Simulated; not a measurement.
The reference is YRu$_{3}$Si$_{2}$ (space group P6/mmm, No. 191; a cell from a computed database, its experimental status unchecked).

```
CELL_PARAMETERS angstrom
      5.49233     0.00000     0.00000
     -2.74616     4.75650     0.00000
      0.00000     0.00000     3.61023
ATOMIC_POSITIONS crystal
  Y  0.00000 0.00000 0.00000
  Si 0.66667 0.33333 0.00000
  Si 0.33333 0.66667 0.00000
  Ru 0.50000 0.50000 0.50000
  Ru 0.00000 0.50000 0.50000
  Ru 0.50000 0.00000 0.50000
```

The other end (x = 1) is YAl2Ru3 (space group P6/mmm, No. 191; a hypothetical phase, not in the database extracts checked): 16.57 Å³/atom, gap zero; this end may not be an ambient phase.

All numbers come from plane-wave PAW DFT at the PBEsol level (unnamed code 420 eV), no spin-orbit coupling.

For the base:

| Quantity | Result |
|---|---|
| Shortest interatomic distance | 2.403 Å |

The change: a fraction x = 0.5 of the Si sites is given to Al, ordered in a cell of 6 atoms (starting symmetry P-6m2) and fully relaxed.

Tabulated Pauling electronegativity and covalent radius: Si 1.90, 1.11 Å; Al 1.61, 1.21 Å.

Starting cell:

```yaml
crystal:
  lattice:
    - [0.00000, 0.00000, -3.64260]
    - [-2.77078, -4.79914, 0.00000]
    - [-2.77078, 4.79914, 0.00000]
  atoms:
    - { symbol: Y, position: [0.00000, 0.00000, 0.00000] }
    - { symbol: Si, position: [0.00000, 0.33333, 0.66667] }
    - { symbol: Al, position: [0.00000, 0.66667, 0.33333] }
    - { symbol: Ru, position: [0.50000, 0.50000, 0.00000] }
    - { symbol: Ru, position: [0.50000, 0.00000, 0.50000] }
    - { symbol: Ru, position: [0.50000, 0.50000, 0.50000] }
```

### Question
What does the calculation give for the shortest interatomic distance after the change?

### Answer
The shortest interatomic distance increases by 0.026 Å (2.403 Å → 2.429 Å).

These are small ordered cells, not random alloys; other orderings at the same x differ. Stability against distortions was not tested. All final runs are without spin polarisation. An odd electron count without spin: YRu3Si2 and YAl2Ru3. YAl2Ru3 has a high density of states at the Fermi level and may be magnetic at this level.
